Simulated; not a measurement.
Band offset of SrTiO3/BaTiO3 (001) on KTaO3 by the potential line-up, from a (001) superlattice of 5 unit cells of SrTiO3 and 4 of BaTiO3 (both in the cubic perovskite type), in-plane lattice that of KTaO3; the cell holds Sr5O27Ti9Ba4 (BaTiO3 held in this type, which need not be the stable form; untilted and non-polar, as the cell's symmetry holds it, where a distortion can lie lower). Offsets are the edge of BaTiO3 less that of SrTiO3.

Methods: PBE (plane waves to 420 eV, PAW); HSE06 (plane waves to 420 eV, PAW). Geometries and values that name no level are of the first. No spin–orbit coupling; the runs are not spin-polarised; PBE gaps are too small against experiment. Its k-point mesh 6×6×1, Fermi–Dirac width 0.01 eV. HSE06 ran on meshes of its own (5×5×5); its edges and gaps are taken over the mesh and over extra points off it, mostly where PBE has its edges.

| quantity (eV) | SrTiO3 | BaTiO3 |
|---|---|---|
| valence edge over the bulk's mean potential (HSE06) | 4.539 | 3.532 |
| conduction edge over the same (HSE06) | 7.699 | 6.689 |

In the superlattice the mean electrostatic potential energy in BaTiO3 lies +0.904 eV against that in SrTiO3 (PBE).

Question: Work out the offsets and the type of alignment.

Answer: Valence: 3.532 − (4.539) + (+0.904) = -0.103 eV. Conduction: 6.689 − (7.699) + (+0.904) = -0.106 eV. The junction is type II (staggered).
